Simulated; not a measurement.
Antifluorite Li₂Te, treated with PBE (plane waves, PAW).

Run with plane-wave cutoff 520 eV, 10×10×10 k mesh, Fermi–Dirac smearing 0.01 eV, scalar-relativistic PAW data made under PBE.

Cell (relaxed at this level):

```
CELL_PARAMETERS angstrom
      0.00000     3.25751     3.25751
      3.25751     0.00000     3.25751
      3.25751     3.25751     0.00000
ATOMIC_POSITIONS crystal
  Li 0.25000 0.25000 0.25000
  Li 0.75000 0.75000 0.75000
  Te 0.00000 0.00000 0.00000
```

What does this level give for the bulk modulus, band gap, smallest direct gap on the k points sampled and pressure derivative B′ of the bulk modulus?


* **bulk modulus**: 26.0 GPa
* **band gap**: 2.51 eV
* **smallest direct gap on the k points sampled**: 3.15 eV
* **pressure derivative B′ of the bulk modulus**: 3.9

Spin–orbit coupling is not included; with these elements it can move the gap by several tenths of an eV or more.

Cost on a shared machine: very roughly 30 core-seconds.

The program is a code for electronic structure.
